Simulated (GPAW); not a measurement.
Input and output of a self-consistent single point for Li2O (Fm-3m, 3 atoms in the cell) (GPAW).

Computed with GPAW 25.7.0 with PBE, real-space grid, GPAW PAW datasets PBE (gpaw-data 1.0.1).

```yaml
crystal:
  lattice:
    - [0.00000, 2.32686, 2.32686]
    - [2.32686, 0.00000, 2.32686]
    - [2.32686, 2.32686, 0.00000]
  atoms:
    - { symbol: Li, position: [0.75000, 0.75000, 0.75000] }
    - { symbol: Li, position: [0.25000, 0.25000, 0.25000] }
    - { symbol: O, position: [0.00000, 0.00000, 0.00000] }
```

Reference input (self-consistent single point, DFT PBE, real-space grid, GPAW PAW datasets PBE (gpaw-data 1.0.1)): mode = fd; h = 0.18 Å; xc = PBE; kpts = 8 8 8; mesh shift (steps) = 0 0 0; occupations.name = fermi-dirac; occupations.width = 0 eV; nbands = -4; convergence.bands = -2; symmetry.symmorphic = false; symmetry.tolerance = 0.0005; maxiter = 100. This run's input differs from it in these lines:

```diff
@@ -13,3 +13,3 @@
 calc = GPAW(mode='fd',
-            h=0.18,
+            h=0.285,
             xc='PBE',
```

Output, abridged:

```
     iter     time        total  log10-change:
                         energy   eigst   dens
iter:   1 --:--:--    18.723111   +1.19
iter:   2 --:--:--    19.361646   +0.08  -0.78
iter:   3 --:--:--    21.175702   -0.28  -0.81
iter:   4 --:--:--    19.800544   -0.64  -0.99
iter:   5 --:--:--    21.109029   -0.48  -0.87
iter:   6 --:--:--    21.262758   -0.72  -1.28
iter:   7 --:--:--    21.250581   -1.66  -1.89
iter:   8 --:--:--    21.256270   -2.71  -1.65
iter:   9 --:--:--    21.260440   -2.92  -1.94
iter:  10 --:--:--    21.260469   -3.71  -2.41
iter:  11 --:--:--    21.260514c  -3.95  -2.53
iter:  12 --:--:--    21.260479c  -4.24  -3.00
iter:  13 --:--:--    21.260482c  -5.01  -3.93
iter:  14 --:--:--    21.260483c  -5.42  -4.00
iter:  15 --:--:--    21.260482c  -5.69  -3.97
iter:  16 --:--:--    21.260482c  -5.99  -3.95
iter:  17 --:--:--    21.260489c  -6.14  -3.96
iter:  18 --:--:--    21.260487c  -6.45  -4.32c
iter:  19 --:--:--    21.260490c  -6.49  -4.14c
iter:  20 --:--:--    21.260491c  -6.91  -4.45c
iter:  21 --:--:--    21.260494c  -6.80  -4.57c
iter:  22 --:--:--    21.260493c  -6.90  -4.39c
iter:  23 --:--:--    21.260493c  -7.23  -4.61c
iter:  24 --:--:--    21.260492c  -7.37  -4.62c
iter:  25 --:--:--    21.260492c  -7.49c -4.68c
Converged after 25 iterations.

Dipole moment: (-3.653912, -3.653912, -3.653912) |e|*Ang

Energy contributions relative to reference atoms: (reference = -2446.427942)

Kinetic:        -71.247578
Potential:      +88.915471
External:        +0.000000
XC:              -6.928850
Entropy (-ST):   +0.000000
Local:          +10.521449
SIC:             +0.000000
--------------------------
Free energy:    +21.260492
Extrapolated:   +21.260492

Showing only first 2 kpts
 Kpt  Band  Eigenvalues  Occupancy
  0     2      3.08951    2.00000
  0     3      3.08951    2.00000
  0     4      5.55654    0.00000
  0     5     13.00450    0.00000

  1     2      2.52226    2.00000
  1     3      2.75322    2.00000
  1     4      6.47731    0.00000
  1     5     13.37336    0.00000

Fermi level: 4.32303

Gap: 2.467 eV
Transition (v -> c):
  (s=0, k=0, n=3, [0.00, 0.00, 0.00]) -> (s=0, k=0, n=4, [0.00, 0.00, 0.00])
No difference between direct/indirect transitions
Energy (eV): 21.260492

Forces in eV/Ang:
  0 Li    0.00000    0.00000   -0.00000
  1 Li   -0.00000    0.00000    0.00000
  2 O     0.00000   -0.00000    0.00000
```

The run converged in 25 iterations. Against the reference run the free energy goes up by 12.0 eV/atom and the gap on the mesh goes from 4.918 to 2.467 eV. With h = 0.285 Å the cell gets only 8 grid points per axis, against 16 in the reference. That is far too coarse: the positive energy and the small direct gap are grid artefacts, not properties of Li2O, though the SCF cycle converged.

The starting cell comes from a database of computed structures (which also holds hypothetical and non-ambient phases and stackings), without a prior relaxation at this level.
